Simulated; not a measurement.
# VN: alloy series

Consider VN in the zinc blende structure (space group F-43m, No. 216; a = 4.383 Å; a model cell, its experimental status unchecked).

The other end (x = 1) is NbN in the zinc blende structure (space group F-43m, No. 216; a model cell, its experimental status unchecked): 13.16 Å³/atom, gap zero; this end may not be an ambient phase.

Nb replaces a fraction x of V; each row is one arrangement (x, atoms in the cell, starting space group or random), fully relaxed.

Computed with plane-wave PAW DFT at the PBEsol level (unnamed code 420 eV), scalar-relativistic without spin-orbit coupling.

```csv
Nb fraction x,volume per atom (Å³/atom)
0,10.524
"0.25 (P-4m2, 8 atoms)",11.149
"0.25 (Cm, 8 atoms)",11.071
"0.333 (I-4m2, 6 atoms)",11.369
"0.5 (P-4m2, 8 atoms)",?
"0.75 (I-42m, 8 atoms)",12.453
"0.75 (R3m, 8 atoms)",12.374
"0.75 (Cm, 8 atoms)",12.345
1,13.162
```

Fit V(x) = (1 − x) V(0) + x V(1) − b x(1 − x) with the ends held (b = 0 is Vegard's rule) to the rows shown and predict the withheld row.

Least squares on the printed values gives b = 0.43 Å³/atom (largest residual 0.076 Å³/atom); this predicts 11.734 Å³/atom, against 11.843 Å³/atom from the straight line alone, and the run gives 11.848 Å³/atom, 0.114 higher than the fit and close to the straight line.

Other magnetic orders, which the real material may have, were not ruled out. Each cell is one ordered arrangement of few atoms, which overstates ordering effects compared with a random alloy. Whether these cells are dynamically stable was not tested. Starting moments died away, wholly or in part, for x(Nb) = 0.25, 8 atoms, P-4m2, the base, x(Nb) = 0.25, 8 atoms, Cm and x(Nb) = 0.333, 6 atoms, I-4m2 and more; another magnetic solution may exist. Spin-polarised in the final run: the withheld NbVN2 cell and the R3m cell of Nb3VN4; the other runs are not, so differences between rows may be partly magnetic.
